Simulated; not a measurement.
**(8,8) MoS2 nanotube**

Levels: PBE (plane waves to 420 eV, PAW); PBE with spin-orbit coupling; r2SCAN (plane waves to 500 eV, PAW). Unmarked values and the geometry are of the first. Mesh 1×1×10. No spin polarisation, so a magnetic state wasn't tested. One-dimensional cell, images about 10 Å apart. An idealised model, rolled from the flat sheet. Symmetry and one short period hold its shape; lower forms weren't sought. Values not marked SOC lack spin–orbit coupling. Buckling under compression is shut out by symmetry and the short period.

```
Quantity                                                                                                          Value
---------------------------------------------------------  ------------------------------------------------------------
period along the axis (48 atoms)                                                                                3.204 Å
mean diameter                                                                                                   14.84 Å
radii of the innermost and outermost atoms                                                              5.89 and 8.92 Å
energy over the flat sheet                                                                                +239 meV/atom
PBE gap                                                    0.64 eV, indirect, from k = 0.115 × 2π/c to k = 0.323 × 2π/c
electron mass along the axis (PBE)                                                                              0.49 mₑ
hole mass along the axis (PBE)                                                                                   1.2 mₑ
valence and conduction edges under the vacuum level (PBE)                                              5.57 and 4.93 eV
PBE+SOC gap at this geometry                                                                                    0.64 eV
r2SCAN gap at this geometry                                                                                     0.70 eV
axial stiffness dF/dε                                                                                            477 nN
```

```xyz
48
Lattice="28.0000 0.0000 0.0000 0.0000 28.0000 0.0000 0.0000 0.0000 3.2041" Properties=species:S:1:pos:R:3 pbc="T T T"
Mo    21.3864    14.9543     1.6020
S     19.7089    15.4576     0.0000
S     22.6109    16.3408     0.0000
S     18.7165    17.5314     1.6020
Mo    20.4589    17.7083     0.0000
S     21.0596    19.4578     1.6020
Mo    18.5482    19.8977     1.6020
S     17.0061    19.0675     0.0000
S     18.4336    21.7440     0.0000
S     14.8380    19.8321     1.6020
Mo    15.9450    21.1893     0.0000
S     15.1326    22.8512     1.6020
Mo    13.0457    21.3864     1.6020
S     12.5424    19.7089     0.0000
S     11.6592    22.6109     0.0000
S     10.4686    18.7165     1.6020
Mo    10.2917    20.4589     0.0000
S      8.5422    21.0596     1.6020
Mo     8.1023    18.5482     1.6020
S      8.9325    17.0061     0.0000
S      6.2560    18.4336     0.0000
S      8.1679    14.8380     1.6020
Mo     6.8107    15.9450     0.0000
S      5.1488    15.1326     1.6020
Mo     6.6136    13.0457     1.6020
S      8.2911    12.5424     3.2041
S      5.3891    11.6592     3.2041
S      9.2835    10.4686     1.6020
Mo     7.5411    10.2917     0.0000
S      6.9404     8.5422     1.6020
Mo     9.4518     8.1023     1.6020
S     10.9939     8.9325     0.0000
S      9.5664     6.2560     0.0000
S     13.1620     8.1679     1.6020
Mo    12.0550     6.8107     0.0000
S     12.8674     5.1488     1.6020
Mo    14.9543     6.6136     1.6020
S     15.4576     8.2911     0.0000
S     16.3408     5.3891     0.0000
S     17.5314     9.2835     1.6020
Mo    17.7083     7.5411     0.0000
S     19.4578     6.9404     1.6020
Mo    19.8977     9.4518     1.6020
S     19.0675    10.9939     0.0000
S     21.7440     9.5664     0.0000
S     19.8321    13.1620     1.6020
Mo    21.1893    12.0550     0.0000
S     22.8512    12.8674     1.6020
```
